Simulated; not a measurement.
## A computed series for ZrS2: response to strain

The reference is ZrS2 in the CdI2 type structure (space group P-3m1, No. 164; layered, stacked along the Cartesian z axis).

```yaml
crystal:
  lattice:
    - [3.63482, 0.00000, 0.00000]
    - [-1.81741, 3.14785, 0.00000]
    - [0.00000, 0.00000, 5.71966]
  atoms:
    - { symbol: Zr, position: [0.00000, 0.00000, 0.00000] }
    - { symbol: S, position: [0.33333, 0.66667, 0.25534] }
    - { symbol: S, position: [0.66667, 0.33333, 0.74466] }
```

Cartesian axes are those of the cell as printed.

Strains are applied to the cell and any free atomic positions relax; under biaxial strain the out-of-plane vector relaxes too.

Computed with an electronic-structure code, PBE-D3(BJ), PAW, cutoff 420 eV, no spin-orbit coupling.

Before the change:

- Band gap = 0.66 eV

Q: The aim is a band gap between 0.75 eV and 0.83 eV. Which of these changes reaches it?
A) uniaxial strain ε_yy = −2.11 %
B) uniaxial strain ε_xx = −0.33 %
C) biaxial strain +2.31 %, plane normal [001], relaxed out of plane

A: C, biaxial strain +2.31 %, plane normal [001], relaxed out of plane. It gives 0.79 eV; uniaxial strain ε_xx = −0.33 % gives 0.64 eV; uniaxial strain ε_yy = −2.11 % gives 0.54 eV. Changes not listed may reach it too

Whether these cells are dynamically stable was not tested.
